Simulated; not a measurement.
A periodic model of amorphous Si30N40Ru: The frame is taken from the quench, at a set temperature of 300 K (mean kinetic temperature of the stretch 345 K), run with the CHGNet potential and a short-range wall. N atoms were pushed apart under 1.9 Å during the dynamics, to hinder bonds among them. The volume is set by the preparation, not predicted. It is a model cell: composition and starting density were chosen by hand, and all elements were melted together. The stretch lasted under a few ps.

```
RuN40Si30
1.0
    9.28576     0.00000     0.00000
    0.00000     9.28576     0.00000
    0.00000     0.00000     9.28576
Si N Ru
30 40 1
Direct
  0.40393   0.48269   0.55935
  0.43282   0.44438   0.23899
  0.80952   0.86670   0.95957
  0.38792   0.13999   0.11683
  0.43806   0.86913   0.93847
  0.30361   0.97808   0.40021
  0.85703   0.83552   0.43352
  0.67519   0.25154   0.24657
  0.66133   0.79576   0.19427
  0.55029   0.10712   0.81790
  0.86820   0.01539   0.19635
  0.69155   0.53220   0.39998
  0.34057   0.15750   0.58124
  0.16614   0.69802   0.48136
  0.69650   0.53019   0.72381
  0.70648   0.86848   0.70362
  0.16628   0.54485   0.09512
  0.13869   0.32879   0.95320
  0.10913   0.84088   0.98552
  0.23728   0.10620   0.87344
  0.16561   0.40672   0.40740
  0.94695   0.75721   0.72056
  0.91470   0.33853   0.19703
  0.02716   0.13111   0.44423
  0.76403   0.26180   0.57622
  0.32493   0.81166   0.19549
  0.23789   0.63161   0.79948
  0.62261   0.03948   0.41889
  0.69463   0.53548   0.05350
  0.91445   0.13160   0.75471
  0.25033   0.93074   0.92074
  0.94855   0.97877   0.35611
  0.77558   0.45630   0.55947
  0.50479   0.50355   0.40685
  0.30291   0.33017   0.51584
  0.72895   0.94043   0.54069
  0.50336   0.06878   0.99330
  0.37355   0.16750   0.75390
  0.22471   0.48837   0.90564
  0.07806   0.71973   0.83627
  0.51678   0.48271   0.69695
  0.06831   0.19543   0.85278
  0.93643   0.18926   0.58809
  0.87667   0.92797   0.78810
  0.55742   0.92057   0.79248
  0.76150   0.69558   0.71406
  0.99993   0.75589   0.54213
  0.38845   0.70007   0.86415
  0.29549   0.00633   0.21395
  0.73867   0.70367   0.34751
  0.51790   0.53559   0.09931
  0.26046   0.22200   0.02348
  0.48810   0.80292   0.11412
  0.74804   0.43321   0.23378
  0.44828   0.05095   0.48456
  0.18574   0.05903   0.50847
  0.81946   0.19067   0.14509
  0.02316   0.42472   0.07531
  0.68426   0.97182   0.24881
  0.24990   0.58510   0.60447
  0.96491   0.92724   0.05093
  0.03410   0.28889   0.33462
  0.77447   0.71168   0.06238
  0.49171   0.26709   0.21198
  0.69750   0.46530   0.89311
  0.18138   0.72512   0.10773
  0.71610   0.18004   0.74304
  0.28252   0.79262   0.37627
  0.24825   0.46705   0.24843
  0.68924   0.21440   0.42199
  0.47352   0.49278   0.89860
```

Level of theory: PBE, scalar-relativistic without spin-orbit coupling (plane waves to 420 eV, PAW). Sampling: the zone centre alone; Fermi-Dirac width 0.01 eV; collinear spin, started from moments on atoms; no Hubbard U, moments started parallel, and no other order was tried (at the end a net moment of 2.0 μB). One k-point is coarse where levels lie close to the Fermi energy, as here: forces can move by some tenths of an eV/Å on a denser mesh.

Question: What static pressure (without the ions' kinetic part) does the frame have on this sampling and cutoff?

Answer: 6.51 GPa

Question: List the forces that the calculation returns.

Answer: 
| atom | Fx | Fy | Fz |
|---|---|---|---|
| Si1 | -0.32 | -0.02 | 0.39 |
| Si2 | 0.56 | 0.47 | -0.10 |
| Si3 | 0.00 | 0.60 | 2.16 |
| Si4 | 1.53 | 0.36 | 0.93 |
| Si5 | 1.30 | -0.05 | -1.13 |
| Si6 | -0.73 | -1.10 | -2.48 |
| Si7 | -0.60 | -0.18 | 1.46 |
| Si8 | -2.32 | 1.18 | -1.58 |
| Si9 | -1.37 | -0.63 | -0.78 |
| Si10 | -0.34 | 0.06 | 1.22 |
| Si11 | 0.01 | 0.40 | -1.99 |
| Si12 | 0.31 | -0.81 | 0.64 |
| Si13 | -2.89 | 2.33 | -2.02 |
| Si14 | -0.45 | -3.91 | -0.76 |
| Si15 | -1.58 | -2.64 | -2.03 |
| Si16 | -2.24 | 1.19 | -0.34 |
| Si17 | 0.67 | -0.86 | 0.69 |
| Si18 | -1.46 | 1.94 | 0.99 |
| Si19 | 0.03 | -1.48 | -0.16 |
| Si20 | 1.03 | 0.93 | 0.72 |
| Si21 | -0.95 | 1.60 | -0.96 |
| Si22 | 0.06 | -0.20 | -1.26 |
| Si23 | 2.60 | 0.72 | 0.42 |
| Si24 | 0.54 | -0.77 | -0.99 |
| Si25 | 0.56 | 2.48 | 0.69 |
| Si26 | -1.15 | 1.02 | 0.50 |
| Si27 | 0.53 | -0.08 | -3.10 |
| Si28 | 0.75 | -1.17 | 1.67 |
| Si29 | 0.39 | 1.44 | 2.16 |
| Si30 | -0.79 | -1.13 | 2.12 |
| N31 | 0.99 | 1.59 | -0.90 |
| N32 | 0.92 | 1.06 | -0.57 |
| N33 | -0.56 | -0.74 | 0.24 |
| N34 | 1.19 | 0.61 | -1.57 |
| N35 | -0.62 | -0.46 | -0.44 |
| N36 | 0.12 | -1.14 | -2.04 |
| N37 | -0.36 | -0.44 | -0.22 |
| N38 | 0.94 | -1.01 | 1.38 |
| N39 | 0.27 | -2.31 | 2.64 |
| N40 | -1.16 | 0.73 | 0.23 |
| N41 | 0.82 | -0.23 | -1.79 |
| N42 | -2.17 | -2.07 | -2.18 |
| N43 | -0.42 | 0.18 | 0.13 |
| N44 | -0.01 | 0.40 | -1.42 |
| N45 | 0.55 | -0.51 | -0.93 |
| N46 | 2.16 | 2.09 | 0.81 |
| N47 | -1.24 | 0.97 | 0.11 |
| N48 | 1.37 | -0.03 | 0.64 |
| N49 | 1.04 | -0.81 | 0.99 |
| N50 | 0.50 | 1.48 | 0.54 |
| N51 | -0.64 | -0.90 | 2.90 |
| N52 | -0.14 | -0.46 | -0.48 |
| N53 | -0.14 | -0.06 | 0.98 |
| N54 | 0.95 | 0.17 | -0.01 |
| N55 | 2.76 | -1.34 | -1.36 |
| N56 | -0.16 | 1.38 | 1.42 |
| N57 | 0.73 | -0.88 | 0.07 |
| N58 | -0.59 | 0.15 | -1.03 |
| N59 | 0.05 | 0.02 | 0.66 |
| N60 | 0.17 | 2.64 | 2.73 |
| N61 | -1.48 | 1.25 | 1.35 |
| N62 | -0.27 | -1.56 | 0.92 |
| N63 | -0.95 | -0.53 | -0.28 |
| N64 | 0.26 | -1.11 | 0.03 |
| N65 | 0.62 | -0.99 | -0.49 |
| N66 | 0.27 | -0.11 | 0.76 |
| N67 | 0.38 | 0.30 | 0.09 |
| N68 | 0.57 | 0.30 | 1.01 |
| N69 | 2.03 | 0.42 | -1.80 |
| N70 | -0.85 | -1.84 | -0.19 |
| Ru71 | -1.56 | 2.11 | -0.04 |
(forces in eV/Å)
